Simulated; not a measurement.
System: GaSe (P-6m2, No. 187). Method: r²SCAN (PAW).

Settings: plane-wave cutoff 560 eV, 12×12×2 k mesh (along the axes of the cell as run), Fermi–Dirac smearing 0.01 eV, scalar-relativistic PAW data made under PBE.

Computed at the level's own relaxed cell.

Estimate the band gap, equilibrium lattice constant a and c axis length that the calculation returns.


- band gap = 1.59 eV (on the SCF k mesh)
- equilibrium lattice constant a = 3.772 Å
- c axis length = 16.670 Å

Note: for a layered or molecular solid the relaxed cell lies over 5 % above the published volume, where the minimum can be shallow; the cell comes from a level without a dispersion term, which matters for the spacing of layers, chains or molecules; the volume lies 6 % above that of the published cell.

Spin–orbit coupling is not included.

Computing time: around 13 core-minutes (rough).
